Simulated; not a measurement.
Levels about the gap of amorphous gallium oxide (Ga24O36) (60 atoms in a cell of 752 Å³, 4.97 g/cm³; zone centre alone, so wide bands show as single levels with stretches between that a denser mesh fills), at the geometry that PBE relaxed, where it gives 0.2 GPa on a denser mesh. The participation number counts the atoms over which a state spreads; weights are charges in smoothed Voronoi cells. The levels come from a single point, so bond lengths are those of that geometry. Method of the levels: PBE, scalar-relativistic without spin-orbit coupling. Sampling: the zone centre alone; Fermi-Dirac width 0.02 eV; no spin polarisation. At PBE the levels at the filled edge of the gap are localised (band-tail or defect states), and the nearest spread-out levels lie 2.1 eV apart at the zone centre.

The cell was made by melting and quenching with the CHGNet potential and then relaxed with DFT. O atoms were pushed apart under 1.9 Å during the dynamics, to hinder bonds among them. It is the lowest in DFT energy of 2 quenches. It is a model cell: composition and starting density were chosen by hand, and all elements were melted together. No dispersion term was used. Its density started from a set value of 5.04 and ended at 4.97 g/cm³. The quench (nominally 88 K/ps over its main leg) was far faster than any real one, so the model tends to hold more defects than a real film. Values belong to this one cell and scatter from quench to quench. The volume was free in the relaxation, at fixed shape. Stress components on the final sampling reach 0.9 GPa.

| E - E(highest filled), eV | filling | participation number | largest on | weight O | weight Ga |
|---|---|---|---|---|---|
| -0.36 | filled | 16.5 | O, 3 neighbours | 0.95 | 0.05 |
| -0.28 | filled | 8.0 | O, 3 neighbours | 0.94 | 0.06 |
| -0.24 | filled | 10.2 | O, 3 neighbours | 0.95 | 0.05 |
| -0.20 | filled | 9.4 | O, 3 neighbours | 0.96 | 0.04 |
| -0.16 | filled | 7.3 | O, 2 neighbours | 0.95 | 0.05 |
| -0.12 | filled | 11.6 | O, 2 neighbours | 0.95 | 0.05 |
| 0.00 | filled | 6.3 | O, 2 neighbours | 0.95 | 0.05 |
| 1.70 | empty | 53.1 | Ga, 4 neighbours | 0.52 | 0.48 |
| 4.14 | empty | 16.6 | Ga, 4 neighbours | 0.53 | 0.47 |
| 4.40 | empty | 36.2 | Ga, 5 neighbours | 0.56 | 0.44 |
| 4.62 | empty | 48.2 | Ga, 5 neighbours | 0.58 | 0.42 |
| 4.74 | empty | 35.0 | Ga, 4 neighbours | 0.57 | 0.43 |
| 4.83 | empty | 42.1 | Ga, 4 neighbours | 0.58 | 0.42 |
| 5.01 | empty | 38.5 | Ga, 4 neighbours | 0.55 | 0.45 |

Most localised among these is the filled level at +0.00 eV, on a O atom, which has 2 neighbours (Ga 1.80 Å, Ga 1.82 Å).
